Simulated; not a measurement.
The reference is BN in the zinc blende structure (space group F-43m, No. 216; a = 3.625 Å). Axes: x, y, z lie along the cube axes.

The values are results of Kohn–Sham DFT with the PBE functional, run with PAW and 420 eV plane waves, no SOC, not measurements.

Before the change:

The smallest direct gap is 8.79 eV and the band gap is 4.46 eV.

One thing is altered: biaxial strain +3.49 %, plane normal [001], relaxed out of plane (Cartesian); in-plane vectors clamped, the third vector and the atoms free.

**Question.** What does the calculation give for the smallest direct gap, in-plane stress, ratio −ε⊥/ε∥, band gap and hole mass after the change?

**Answer.** The smallest direct gap drops by 0.75 eV to 8.04 eV; the mean in-plane stress (compression positive) comes out as -26.9 GPa; the ratio −ε⊥/ε∥ comes out as 0.44; the band gap decreases by 0.86 eV (4.46 eV → 3.60 eV); the hole mass amounts to 0.50 mₑ out of plane, 0.53 mₑ in plane (at Γ).

Effective masses come from finite differences of ±0.01 Å⁻¹. Stability against distortions was not tested.
